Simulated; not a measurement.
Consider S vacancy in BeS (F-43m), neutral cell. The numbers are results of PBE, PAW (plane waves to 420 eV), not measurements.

Settings: 64 host sites, the relaxed PBE lattice, a 2×2×2 k-point mesh shifted by half a step, smearing 0.01 eV, spin-restricted, no image-charge correction. Static, classical nuclei. The charge state is imposed; whether it is stable for some Fermi level was not computed. Forms of the defect that were not tried may lie lower.

Relaxed starting cell (atoms counted from 1):

```yaml
crystal:
  lattice:
    - [9.75207, 0.00000, 0.00000]
    - [0.00000, 9.75207, 0.00000]
    - [0.00000, 0.00000, 9.75207]
  atoms:
    - { symbol: Be, position: [0.00616, 0.00662, 0.00773] }
    - { symbol: Be, position: [0.99964, 0.00013, 0.50013] }
    - { symbol: Be, position: [0.99964, 0.49905, 0.00121] }
    - { symbol: Be, position: [0.99964, 0.49862, 0.49971] }
    - { symbol: Be, position: [0.49853, 0.00012, 0.00121] }
    - { symbol: Be, position: [0.49809, 0.00016, 0.49967] }
    - { symbol: Be, position: [0.49810, 0.49860, 0.00124] }
    - { symbol: Be, position: [0.49926, 0.49977, 0.50085] }
    - { symbol: S, position: [0.12435, 0.12485, 0.62593] }
    - { symbol: S, position: [0.12435, 0.62486, 0.12593] }
    - { symbol: S, position: [0.12435, 0.62485, 0.62593] }
    - { symbol: S, position: [0.62434, 0.12485, 0.12594] }
    - { symbol: S, position: [0.62435, 0.12485, 0.62594] }
    - { symbol: S, position: [0.62435, 0.62485, 0.12594] }
    - { symbol: S, position: [0.62435, 0.62486, 0.62594] }
    - { symbol: Be, position: [0.00608, 0.24313, 0.24424] }
    - { symbol: Be, position: [0.99963, 0.24957, 0.75174] }
    - { symbol: Be, position: [0.99963, 0.75066, 0.25066] }
    - { symbol: Be, position: [0.99966, 0.75109, 0.75218] }
    - { symbol: Be, position: [0.49854, 0.24957, 0.25066] }
    - { symbol: Be, position: [0.49811, 0.24955, 0.75217] }
    - { symbol: Be, position: [0.49809, 0.75111, 0.25063] }
    - { symbol: Be, position: [0.49925, 0.74994, 0.75102] }
    - { symbol: S, position: [0.12440, 0.37155, 0.37263] }
    - { symbol: S, position: [0.12430, 0.37151, 0.87927] }
    - { symbol: S, position: [0.12430, 0.87818, 0.37260] }
    - { symbol: S, position: [0.12441, 0.87817, 0.87924] }
    - { symbol: S, position: [0.62439, 0.37441, 0.37550] }
    - { symbol: S, position: [0.62431, 0.37441, 0.87638] }
    - { symbol: S, position: [0.62431, 0.87529, 0.37549] }
    - { symbol: S, position: [0.62440, 0.87529, 0.87637] }
    - { symbol: Be, position: [0.24253, 0.00666, 0.24410] }
    - { symbol: Be, position: [0.24907, 0.00013, 0.75174] }
    - { symbol: Be, position: [0.24907, 0.49905, 0.25065] }
    - { symbol: Be, position: [0.24906, 0.49860, 0.75218] }
    - { symbol: Be, position: [0.75015, 0.00013, 0.25065] }
    - { symbol: Be, position: [0.75061, 0.00014, 0.75219] }
    - { symbol: Be, position: [0.75059, 0.49861, 0.25065] }
    - { symbol: Be, position: [0.74944, 0.49977, 0.75103] }
    - { symbol: S, position: [0.37101, 0.12490, 0.37260] }
    - { symbol: S, position: [0.37105, 0.12479, 0.87924] }
    - { symbol: S, position: [0.37391, 0.62489, 0.37549] }
    - { symbol: S, position: [0.37391, 0.62480, 0.87638] }
    - { symbol: S, position: [0.87766, 0.12479, 0.37262] }
    - { symbol: S, position: [0.87769, 0.12490, 0.87927] }
    - { symbol: S, position: [0.87479, 0.62481, 0.37550] }
    - { symbol: S, position: [0.87480, 0.62489, 0.87638] }
    - { symbol: Be, position: [0.24260, 0.24305, 0.00771] }
    - { symbol: Be, position: [0.24907, 0.24957, 0.50013] }
    - { symbol: Be, position: [0.24907, 0.75067, 0.00121] }
    - { symbol: Be, position: [0.24905, 0.75111, 0.49967] }
    - { symbol: Be, position: [0.75015, 0.24957, 0.00121] }
    - { symbol: Be, position: [0.75058, 0.24955, 0.49970] }
    - { symbol: Be, position: [0.75060, 0.75110, 0.00124] }
    - { symbol: Be, position: [0.74943, 0.74995, 0.50085] }
    - { symbol: S, position: [0.37103, 0.37152, 0.12599] }
    - { symbol: S, position: [0.37391, 0.37441, 0.62597] }
    - { symbol: S, position: [0.37103, 0.87817, 0.12588] }
    - { symbol: S, position: [0.37391, 0.87529, 0.62588] }
    - { symbol: S, position: [0.87767, 0.37153, 0.12588] }
    - { symbol: S, position: [0.87479, 0.37441, 0.62590] }
    - { symbol: S, position: [0.87767, 0.87817, 0.12598] }
    - { symbol: S, position: [0.87480, 0.87529, 0.62598] }
```

End state 1 differs by these moves (Å; atoms that move under 0.08 Å are left out):

```
atom  element     Δx     Δy     Δz
----  -------  -----  -----  -----
1          Be  -0.06  -0.06  -0.07
3          Be   0.06  -0.06  -0.07
16         Be  -0.06   0.07   0.06
17         Be   0.06   0.07   0.06
25          S   0.00  -2.37   2.37
32         Be   0.06  -0.05   0.05
35         Be  -0.06  -0.05   0.05
48         Be   0.00   0.13  -0.13
```

Problem. Predict the forward and backward barriers to end state 1 from PBE, PAW.

Solution. forward 3.78 eV, backward 3.78 eV; at the saddle point atom 25 has neighbours Be at 1.94, 2 Be at 2.46, 2 Be at 2.49 Å. The saddle point's order was not checked, and it lies on a symmetry element of the cell, where a band can be held.
